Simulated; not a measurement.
**KTaO3: strain along the normal**

KTaO3 (cubic perovskite, Pm-3m, 12.659 Å³/atom at rest) under an equal strain ε in the (001) plane with the normal axis free, as in a coherent film. PBEsol in a plane-wave DFT program (PAW, default set), 420 eV, 8×8×8 Γ-centred mesh, Fermi-Dirac smearing 0.05 eV; ions are relaxed within the symmetry of each cell.

Here s stands for strain and y for normal strain.

| strain (%) | normal strain (%) |
|---|---|
| -3.00 | ? |
| -1.20 | 0.42 |
| -0.60 | 0.21 |
| 0.00 | 0.00 |
| 0.60 | -0.20 |
| 1.20 | -0.40 |

Using a straight line, estimate the missing y at s = -3.00 from the other rows, showing the fit.

Means: s 0, y 0.006. About the means, the sum of products is -1.2300 and the sum of squares of s is 3.6000; the slope is their ratio. Least squares gives y = 0.006 - 0.3417·s. Residuals (row less fit): 0.004, -0.001, -0.006, -0.001, 0.004; standard error 0.005 (degrees of freedom: 3). The slope, -0.34, is the elastic response of the normal axis, −2C12/C11 for this plane. At the withheld row, y = 0.006 - 0.3417 × (-3.0) = 1.031%. The calculation gives 1.11%, 0.079% above the prediction (5.2 % of the range of y in the table). The row lies outside the fitted rows, so this is an extrapolation. The residuals are small but not random: they are positive at both ends and negative in the middle, a first sign of the curvature that the line leaves out.

One order more, fitted to all 11 runs of the series, follows each within 0.01, so the miss is the next term of a smooth law. The primitive cell can neither tilt nor turn polar against its symmetry, as such crystals can under strain. Rows are the converged runs of the series near zero and its far end; series whose fitted rows scatter by over a few per cent of the range, as at a crossing or softening among them, aren't shown in this form. Most that stay on the fit to the last digits aren't either.
